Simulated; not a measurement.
Reaction energy: levels of theory

Consider the reaction energy. Reaction: GdO (gas) → Gd (hcp) + O (atom). Negative: the products are lower in energy.

Gd (hcp, P6₃/mmc), 2 atoms in the cell; spin state with PBE: parallel moments, net moment 15.2 μB a cell.

An isolated O atom (triplet) in a box of 11 × 11 × 12 Å.

An isolated GdO molecule (9-fold spin state) in a box of 11 × 11 × 14 Å.

Method: PAW, neutral cells at 0 K with nuclei at rest, on structures from PBE. The program runs with its default PAW set. Other levels take these structures. The lattices are those relaxed with PBE, so at other levels the solids can be strained, which adds to the spread. A dispersion term (D3(BJ), or D4 for r2SCAN) was computed beside these levels and is taken off wherever the name lacks it. Spin-orbit coupling is left out. Runs with 4f elements can settle in higher electronic states, so these values are less sure. Spin states are those reached from the starting moments, not proven ground states.

```
Functional  value (eV)
----------  ----------
PBE               4.25
PBE+D3(BJ)        3.85
LDA               4.64
PBEsol            4.27
RPBE              4.25
r2SCAN+D4          [?]
```

Complete the blanks.


- r2SCAN+D4, value (eV): 3.72

The levels span 0.92 eV, from r2SCAN+D4 (3.72) to LDA (4.64).

Rough cost of one single point on Gd (hcp), against PBEsol's on the same shared machine and with each level's own mesh and cutoff: r2SCAN about 4 times.
